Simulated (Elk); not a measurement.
How far to go with shifted k-point meshes: HRh (Fm-3m, 2 atoms in the cell)

```
HRh
1.0
    0.00000     2.02254     2.02254
    2.02254     0.00000     2.02254
    2.02254     2.02254     0.00000
H Rh
1 1
Direct
  0.50000   0.50000   0.50000
  0.00000   0.00000   0.00000
```
Moments meant for the start (each program seeds them in its own way; μB, in the order of the atoms H Rh): 0.0 1.0.

Level of theory: LDA (PW92), all-electron FP-LAPW, Elk's shipped species files, LAPW+lo basis (Elk 10.2.4).

Base settings: xctype = 3; spinpol = true; rgkmax = 7.5; stype = 3; swidth = 0.00367493 Ha; ngridk = 6 6 6; reducebf = 0.7; gmaxvr = 14 1/bohr; nxoapwlo = 1; rmtscf = 0.89.

In this ladder: vkloff = 0.5 0.5 0.5.

Only quantities that move along the ladder and can be compared are tabulated.

The starting cell comes from a database of computed structures (which also holds hypothetical and non-ambient phases and stackings), without a prior relaxation at this level. Its lattice was rescaled by up to half a per cent. At ngridk = 6 6 6 the starting moments vanished: that run ended non-magnetic. Values depend on the basis (sphere radii, cutoffs, local orbitals), which need not be converged.

Steps (ngridk): 2 2 2; 3 3 3; 4 4 4; 5 5 5; 6 6 6; 7 7 7; 8 8 8; 10 10 10; 12 12 12; 15 15 15; 16 16 16.

Q: What is the coarsest ngridk that holds the free energy within 5 meV/atom of the last step, with all finer ones?

A: 4 4 4; the step before is off by 46 meV/atom.

Q: What is the coarsest ngridk that holds the net moment within 0.01 μB/atom of the last step, with all finer ones?

A: 3 3 3; the step before is off by 0.19 μB/atom.

| ngridk | free energy less the last step's (meV/atom) | net moment (μB/atom) |
|---|---|---|
| 2 2 2 | 61.50 | 0.194 |
| 3 3 3 | -45.89 | 0.000 |
| 4 4 4 | 0.52 | 0.000 |
| 5 5 5 | 1.03 | 0.000 |
| 6 6 6 | 0.66 | 0.000 |
| 7 7 7 | -0.67 | 0.001 |
| 8 8 8 | 0.00 | 0.000 |
| 10 10 10 | 0.26 | 0.000 |
| 12 12 12 | 0.00 | 0.000 |
| 15 15 15 | -0.17 | 0.000 |
| 16 16 16 | 0.00 | 0.000 |
